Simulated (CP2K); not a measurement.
# A short convergence ladder for BP (F-43m, 2 atoms in the cell)

```
BP
1.0
    3.22632     0.00000     0.00000
    1.61316     2.79407     0.00000
    1.61316     0.93136     2.63428
B P
1 1
Direct
  0.00000   0.00000   0.00000
  0.25000   0.25000   0.25000
```

Base method: PBE, GPW, DZVP-MOLOPT-SR-GTH basis, GTH-PBE potentials (GTH_POTENTIALS) run with CP2K.

Base settings: CUTOFF = 400 Ry; REL_CUTOFF = 40 Ry; SMEAR/METHOD = FERMI_DIRAC; ELECTRONIC_TEMPERATURE = 580.23 K; KPOINTS/SCHEME = MACDONALD 4 4 4 0.125 0.125 0.125; XC_FUNCTIONAL = PBE; B/BASIS_SET = DZVP-MOLOPT-SR-GTH; B/POTENTIAL = GTH-PBE-q3; P/BASIS_SET = DZVP-MOLOPT-SR-GTH; P/POTENTIAL = GTH-PBE-q5.

Core times come from one kind of shared machine, to one figure; runs under 30 s give none.

**The size of the supercell around a displaced atom**

On BP (F-43m, 4 atoms in the cell), and larger cells.

Steps: 2 x 1 x 1, 2 x 2 x 1, 2 x 2 x 2 and 3 x 3 x 2 supercells, each with one P atom moved by 0.02 angstrom along an axis of the conventional cube (not the z axis of the cell above). The mesh is thinned in proportion up to 2 x 2 x 2. The 3 x 3 x 2 supercell keeps a 2 x 2 x 2 mesh, which samples the first two directions more finely, so the last step mixes the effects of size and mesh.

Only quantities that move along the ladder and can be compared are tabulated.

| atoms | largest change of a force by the displacement (eV/Å) | core time / last (rough) |
|---|---|---|
| 4 | 0.4240 | 0.2 |
| 8 | 0.4807 | 0.3 |
| 16 | 0.4464 | 0.4 |
| 36 | 0.4394 | 1 |

Smallest size that holds the largest change of a force by the displacement within 0.005 eV/Å: not settled: the last two steps still differ by 0.0070 eV/Å, over half the tolerance, so the ladder does not show it.

On the base run: the starting cell has typed, rounded lattice constants, without a prior relaxation at this level. Its lattice was rescaled by up to half a per cent. Values carry the incompleteness of an atom-centred basis.
